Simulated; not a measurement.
```xyz
4
Lattice="4.0698 0.0000 0.0000 0.0000 4.0698 0.0000 0.0000 0.0000 6.4054" Properties=species:S:1:pos:R:3 pbc="T T T"
Cu     2.0349     2.0349     0.0000
Cu     0.0000     0.0000     0.0000
I      2.0349     0.0000     1.6883
I      0.0000     2.0349     4.7171
```

Levels: band masses from r2SCAN+D4 with spin-orbit coupling, rigid bands; dielectric response from the program with LDA.

Q: Estimate the Fröhlich constant and the polar-limited mobility of electrons at 300 K.

A: electrons: mass 0.25 mₑ, α = 0.43, about 430 cm²/(V·s) by the iterated Boltzmann equation for weak coupling (ε∞ 6.6, static ε 8.2, LO 15.4 meV).

Model: isotropic Fröhlich coupling of one parabolic band to one effective longitudinal optical (LO) phonon, from the dielectric constants and phonon modes at the zone centre, chosen so that α equals the sum over the polar modes. Acoustic, nonpolar, intervalley and impurity scattering are left out, and they lower the mobility further; with several valleys or bands the averaged mass is a rough stand-in. Semilocal functionals tend to overestimate ε∞, which makes α low and the mobility high.

Computed structure with no diffraction record at hand here (it may be known, metastable or hypothetical): CuI (P4/nmm).
